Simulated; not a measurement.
Defect migration in silicon with all lengths changed by -1 %: interstitial H, charge state +1. Computed with PBE, PAW (plane waves to 420 eV).

64-site cell at the strained lattice (strain from the relaxed PBE one, atoms relaxed), a 2×2×2 k-point mesh shifted by half a step, smearing 0.01 eV, spin-restricted, no finite-size correction. No zero-point or tunnelling terms. The charge state is imposed; whether it is stable for some Fermi level was not computed. Sites that were not tried may lie lower.

Barriers: single points on a 3×3×3 k-point mesh shifted by half a step at the bands' geometries.

The step: a concerted move, in which H travels most. Atoms about the jump, Cartesian Å from the middle of the jump, before and after:

```json
[
 {"atom": "H1", "x0": "-0.64", "y0": "0.64", "z0": "0.00", "x1": "0.64", "y1": "-0.64", "z1": "0.00"},
 {"atom": "Si2", "x0": "0.10", "y0": "-0.37", "z0": "0.98", "x1": "-0.37", "y1": "0.10", "z1": "0.98"},
 {"atom": "Si3", "x0": "1.28", "y0": "-1.56", "z0": "-0.63", "x1": "1.45", "y1": "-1.72", "z1": "-0.84"},
 {"atom": "Si4", "x0": "-1.72", "y0": "1.45", "z0": "-0.84", "x1": "-1.56", "y1": "1.28", "z1": "-0.63"},
 {"atom": "Si5", "x0": "2.58", "y0": "-0.13", "z0": "-1.96", "x1": "2.64", "y1": "-0.12", "z1": "-2.03"},
 {"atom": "Si6", "x0": "-0.12", "y0": "2.64", "z0": "-2.03", "x1": "-0.13", "y1": "2.58", "z1": "-1.96"},
 {"atom": "Si7", "x0": "-0.14", "y0": "-2.86", "z0": "-1.96", "x1": "-0.17", "y1": "-2.89", "z1": "-2.01"},
 {"atom": "Si8", "x0": "-2.89", "y0": "-0.17", "z0": "-2.01", "x1": "-2.86", "y1": "-0.14", "z1": "-1.96"}
]
```

Q: Predict the transition state.

A: 
```json
[
 {"atom": "H1", "x": "-0.12", "y": "-0.12", "z": "-0.68"},
 {"atom": "Si2", "x": "-0.13", "y": "-0.13", "z": "0.90"},
 {"atom": "Si3", "x": "1.26", "y": "-1.52", "z": "-0.62"},
 {"atom": "Si4", "x": "-1.53", "y": "1.27", "z": "-0.62"},
 {"atom": "Si5", "x": "2.59", "y": "-0.12", "z": "-1.96"},
 {"atom": "Si6", "x": "-0.12", "y": "2.59", "z": "-1.96"},
 {"atom": "Si7", "x": "-0.14", "y": "-2.84", "z": "-1.96"},
 {"atom": "Si8", "x": "-2.85", "y": "-0.14", "z": "-1.96"}
]
```
It lies 0.33 eV above the start and 0.33 eV above the end. The saddle point's order was not checked, and it lies on a symmetry element of the cell, where a band can be held.
